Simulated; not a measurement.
```xyz
40
Lattice="3.2181 0.0000 0.0000 0.0000 5.2437 0.0000 0.0000 0.0000 28.8023" Properties=species:S:1:pos:R:3 pbc="T T T"
Mg     0.0000     0.0075    -0.0115
O      0.0000     2.0022     0.0055
Mg     1.6091     2.6429     0.9597
O      1.6091     4.6409     0.9734
Mg     1.6091     0.0210     2.8664
O      1.6091     2.0190     2.8528
Mg     0.0000     2.6294     3.8377
O      0.0000     4.6241     3.8207
Zn     0.0000    -0.0108     5.7222
O      0.0000     1.9928     5.7149
Zn     1.6091     2.5971     6.7223
O      1.6091     4.6030     6.7184
Zn     1.6091    -0.0224     8.6105
O      1.6091     1.9766     8.6098
Zn     0.0000     2.6008     9.6013
O      0.0000     4.5987     9.6052
Zn     0.0000    -0.0218    11.4961
O      0.0000     1.9761    11.4905
Zn     1.6091     2.6003    12.4828
O      1.6091     4.5983    12.4894
Zn     1.6091    -0.0218    14.3799
O      1.6091     1.9762    14.3727
Zn     0.0000     2.6002    15.3654
O      0.0000     4.5982    15.3729
Zn     0.0000    -0.0217    17.2631
O      0.0000     1.9763    17.2556
Zn     1.6091     2.6001    18.2485
O      1.6091     4.5981    18.2557
Zn     1.6091    -0.0216    20.1457
O      1.6091     1.9764    20.1391
Zn     0.0000     2.6000    21.1324
O      0.0000     4.5980    21.1380
Zn     0.0000    -0.0210    23.0272
O      0.0000     1.9769    23.0232
Zn     1.6091     2.5995    24.0180
O      1.6091     4.5984    24.0187
Zn     1.6091    -0.0248    25.9061
O      1.6091     1.9812    25.9101
Zn     0.0000     2.6111    26.9063
O      0.0000     4.6147    26.9135
```

Method: PBE (plane waves to 420 eV, PAW). Spin–orbit coupling is left out; PBE gaps are too small against experiment. Its k-point mesh 7×5×1, Fermi–Dirac width 0.01 eV.

**Question.** This cell holds two materials in layers. Name them, and give its gap.

**Answer.** A (10-10) superlattice of 2 layers of MgO and 8 of ZnO (both in the wurtzite type), in-plane lattice that of GaN; the cell holds Mg4O20Zn16 (MgO held in this type, which need not be the stable form).
The strain of bulk ZnO held on this lattice, in plane and along the normal is -1.87 and -0.95 %, then +1.53 % and the PBE gap of the superlattice over the mesh and listed points off it is 0.92 eV.
